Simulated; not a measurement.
We consider MgO2H2 (P-3m1, No. 164), described by BLYP (PAW).

Run with plane-wave cutoff 520 eV, 12×12×8 k mesh (along the axes of the cell as run), Fermi–Dirac smearing 0.01 eV, scalar-relativistic PAW data made under PBE.

Computed at the level's own relaxed cell.

```
MgH2O2
1.0
    1.60460    -2.77924     0.00000
    1.60460     2.77924     0.00000
    0.00000     0.00000     5.09895
Mg H O
1 2 2
Direct
  0.00000   0.00000   0.00000
  0.33333   0.66667   0.39346
  0.66667   0.33333   0.60654
  0.33333   0.66667   0.20407
  0.66667   0.33333   0.79593
```

### Question
List the 11 lowest band energies at Γ above −25 eV (eV, relative to the valence band maximum), grouping those that round alike.

### Answer
At Γ: -17.82, -16.97, -6.51, -3.43, -0.59 (×2), 0.00 (×2), 3.94, 8.63, 11.10.

Note: the cell is over a tenth larger than the published one: the level's own overestimate first of all, though another phase or state, or a fault of the published cell, is possible.
